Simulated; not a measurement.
# CdIn2Te4: response to strain

Consider CdIn2Te4 (space group I-4, No. 82).

```yaml
crystal:
  lattice:
    - [-3.11691, 3.11691, 6.20999]
    - [3.11691, -3.11691, 6.20999]
    - [3.11691, 3.11691, -6.20999]
  atoms:
    - { symbol: Cd, position: [0.00000, 0.00000, 0.00000] }
    - { symbol: In, position: [0.50000, 0.50000, 0.00000] }
    - { symbol: In, position: [0.75000, 0.25000, 0.50000] }
    - { symbol: Te, position: [0.36157, 0.41904, 0.50245] }
    - { symbol: Te, position: [0.58096, 0.08341, 0.94253] }
    - { symbol: Te, position: [0.91659, 0.85912, 0.49755] }
    - { symbol: Te, position: [0.14088, 0.63843, 0.05747] }
```

Strains are applied to the cell and any free atomic positions relax.

The values are results of DFT with PBEsol, PAW potentials and a 420 eV plane-wave cutoff, no spin-orbit coupling, not measurements.

Notes on the quantities. pressure: mean of the normal stresses, compression positive.

```csv
variant,shortest interatomic distance,pressure,band gap
base,2.803 Å,0.00 GPa,0.80 eV
isotropic strain −3.00 %,2.760 Å,(withheld),0.71 eV
isotropic strain −2.25 %,2.772 Å,2.22 GPa,0.75 eV
isotropic strain −1.50 %,2.783 Å,1.37 GPa,0.78 eV
isotropic strain −0.75 %,2.794 Å,(withheld),0.79 eV
```

Q: What belongs in the blanks?

A: 
- isotropic strain −3.00 %, pressure: 3.20 GPa
- isotropic strain −0.75 %, pressure: 0.63 GPa

Spin-orbit coupling, missing from the scalar runs, can matter with Te. No phonon test of stability was made.
